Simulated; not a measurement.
Start from ZnSe in the zinc blende structure (space group F-43m, No. 216; a = 5.6337 Å). Axes: x, y, z lie along the cube axes.

The values are results of PBEsol (plane waves to 420 eV, PAW, no SOC), earlier PAW set, not measurements.

Base values:

| Item | Result |
|---|---|
| Band gap | 1.23 eV |
| Electron mass | 0.091 mₑ (at Γ) |

Modification: the cell is stretched by 0.89 % along z with no lateral relaxation; the atoms relax in the strained cell.

Q: Estimate the effect on the stress, band gap and electron mass.

A: The stress (xx, yy, zz, yz, xz, xy; compression positive) amounts to (-0.46, -0.46, -0.79, 0.00, 0.00, 0.00) GPa; the band gap shrinks by 0.046 eV to 1.19 eV; the electron mass (principal values) changes from 0.091 mₑ (at Γ) to 0.090 mₑ (at Γ).

Masses are band curvatures over ±0.01 Å⁻¹ around the edge. One number stands for values within 4 % of each other. No phonon test of stability was made.

The program is a first-principles code.
